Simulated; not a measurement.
# H on the 1x1 (111) surface of fcc Al, one in a 1x1 cell, started at the site 'hollow Al-Al-Al over Al at depth 4.6 Å'

Level of theory: PBE (plane waves to 420 eV, PAW).

Set-up: 5 atoms, 7.0 Å thick at the start under the adsorbate (thin: gaps and levels are the slab's own); mesh 12x12x1; 0.1 eV smearing; dipole correction on; 2 atoms held, the rest relaxed; symmetry of the start imposed; no spin, no spin-orbit, no U, no dispersion correction. At the end it is bonded to 3 Al. In PBE it is, or lies within 0.03 eV of, the lowest of the starts that converged.

The adsorption energy against ½ H2(g) is 7.6 kcal/mol and the work function of the top face is 3.88 eV. The change of the work function is -0.15 eV, the change of the step from the bottom to the top vacuum level, against the clean slab is -0.32 eV and the energy released by relaxation is 0.094 eV. The height of the binding atom over the mean of the host atoms within 0.3 Å of the top one is 1.017 Å, the distance from the binding atom to the nearest Al in each of the top three host layers is 1.94 Å, 3.68 Å and 5.65 Å, from the top layer down, and the largest move of a host atom is 0.07 Å. The cost is about 17 core-seconds (a rough figure).

A negative adsorption energy means that the adsorbate is more stable on the surface than in its reference.
